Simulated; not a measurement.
Surface energy of the (10-11) surface of hcp Ru in its 1x1 cell, outermost plane spacing 0.34 Å in the ideal cut, worked from total energies, which count from the potentials' own zero.

Method: PBEsol, at the PBE geometry (plane waves to 420 eV, PAW).

Set-up: 12 atoms, 10.7 Å thick at the start; mesh 14x8x1; 0.1 eV smearing; dipole correction on; single point; on the structure that PBE left under its start's symmetry; no spin, no spin-orbit, no U.

```csv
quantity,value
"slab, Ru12",-69792.3037 eV
"bulk cell, Ru2, on the slab's in-plane mesh",-11632.9761 eV
area of one face,13.328 Å²
```

Q: What surface energy follows, as the mean over the slab's two faces?

A: the slab holds N = 6 bulk cells, so E(slab) − N·E(bulk) = 5.553 eV. Divided by 2A = 26.66 Å² this is 208.3 meV/Å², and with 1 eV/Å² = 16.02 J/m², γ = 3.34 J/m².
